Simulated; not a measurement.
Candidates (primitive cells; geometry: cell and atoms relaxed with PBEsol):
A. Rb$_{2}$S (Fm-3m), a = 5.4259 Å, b = 5.4259 Å, c = 5.4259 Å, α = 60.00°, β = 60.00°, γ = 60.00°
B. CaF2 (Fm-3m), a = 3.8329 Å, b = 3.8329 Å, c = 3.8329 Å, α = 60.00°, β = 60.00°, γ = 60.00°
C. Li2Se (Fm-3m), a = b = c = 4.204 Å, α = β = γ = 60.00°

**Question.** Rank these by band gap (lowest first), as r2SCAN, rigid bands gives it.

**Answer.** A (2.44 eV), C (3.46 eV), B (8.10 eV)

Spin-orbit coupling is left out.

Formula and space group known from diffraction (Crystallography Open Database), not checked to be the room-temperature form: Li2Se (Fm-3m), Rb2S (Fm-3m).
